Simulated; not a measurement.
**BN: response to strain**

Start from BN in the zinc blende structure (space group F-43m, No. 216; a = 3.6097 Å). Axes: x, y, z lie along the cube axes.

Strains are applied to the cell and any free atomic positions relax; under biaxial strain the out-of-plane vector relaxes too.

Level of theory: r2SCAN (PAW, scalar-relativistic without spin-orbit coupling).

Candidates:
(a) biaxial strain +0.42 %, plane normal [111], relaxed out of plane
(b) biaxial strain +2.50 %, plane normal [111], relaxed out of plane
(c) biaxial strain +2.08 %, plane normal [111], relaxed out of plane
(d) biaxial strain +1.67 %, plane normal [111], relaxed out of plane
(e) biaxial strain +0.83 %, plane normal [111], relaxed out of plane

Notes on the quantities. energy relative to the base: free energy F.

### Question
Order them by energy relative to the base, highest first, and estimate each energy in meV/atom.

### Answer
(b) biaxial strain +2.50 %, plane normal [111], relaxed out of plane (+23 meV/atom), (c) biaxial strain +2.08 %, plane normal [111], relaxed out of plane (+16 meV/atom), (d) biaxial strain +1.67 %, plane normal [111], relaxed out of plane (+11 meV/atom), (e) biaxial strain +0.83 %, plane normal [111], relaxed out of plane (+2.7 meV/atom), (a) biaxial strain +0.42 %, plane normal [111], relaxed out of plane (+0.7 meV/atom)

Whether these cells are dynamically stable was not tested.
